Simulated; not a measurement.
## Ag, response to strain

The reference is Ag in the fcc (Cu type) structure (space group Fm-3m, No. 225; a = 4.149 Å; relaxed with 0.1 eV smearing). Axes: x, y, z lie along the cube axes.

Strains are applied to the cell and any free atomic positions relax.

Calculations: PBE, no SOC, earlier PAW set.

Candidates:
(a) uniaxial strain ε_xx = −0.81 %
(b) isotropic strain −0.58 %
(c) isotropic strain +2.32 %

Notes on the quantities. energy relative to the base: free energy F.

Q: Order them by energy relative to the base, lowest first.

A: (a) uniaxial strain ε_xx = −0.81 % (+0.4 meV/atom), (b) isotropic strain −0.58 % (+1.6 meV/atom), (c) isotropic strain +2.32 % (+22 meV/atom)

No phonon test of stability was made.
